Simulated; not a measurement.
Cubic perovskite BaLiF₃, treated with PBE (plane waves, PAW).

Settings: plane-wave cutoff 520 eV, scalar-relativistic PAW data made under PBE.

Computed at the level's own relaxed cell.

Task: Give the computed volume per atom and equilibrium lattice constant a.

Result: 
* **volume per atom**: 13.14 Å³/atom
* **equilibrium lattice constant a**: 4.036 Å

Note: the relaxation could not lower the start's symmetry, so the cell can be a saddle point above a distorted one.

Spin–orbit coupling is not included.

Computed values are for the static lattice.

The result took very roughly 70 core-seconds.
